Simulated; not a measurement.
# CH3 on the (000-1) surface of 4H silicon carbide (H on every top atom; a constructed slab, bottom: 1 H on 1 bottom sites), one in a cell of 33 Å², started at the site 'top H'

The numbers are results of PBE (plane waves to 420 eV, PAW), not measurements.

Model: 44-atom slab, 10.8 Å thick at the start with caps and adatoms under the adsorbate (thin: gaps and levels are the slab's own), 4x4x1 mesh, Fermi-Dirac 0.01 eV, dipole correction, 20 atoms held, the rest relaxed; symmetry of the start imposed; spin-polarised, ending with about 1.0 μB a cell; orders that need a larger cell were not tried, no spin-orbit, no U, no dispersion correction. At the end no host atom but the H it took lies within bonding distance. In PBE it is, or lies within 0.03 eV of, the lowest of the starts that converged.

```json
{
  "energy of the end state, in which the adsorbate took H from the surface and left as CH4, against CH4(g) − ½ H2(g)": "2.06 eV",
  "change_of_the_step_from_the_bottom_to_the_top_vacuum_level_against_the_clean_slab": "0.47 eV",
  "energy_released_by_relaxation": "2.13 eV",
  "height of the binding atom over the mean of the host atoms within 0.3 Å of the top one, leaving out the H that it took": "5.225 bohr",
  "magnetic_moment_of_the_cell": "1.00 μB",
  "largest_move_of_a_host_atom": "1.68 Å",
  "caution": "the largest move is that of the H taken into CH4, so the energy is mainly the cost of pulling this H off the surface, not that of binding CH3",
  "cost": "roughly 15 core-minutes"
}
```

A negative adsorption energy means that the adsorbate is more stable on the surface than in its reference.
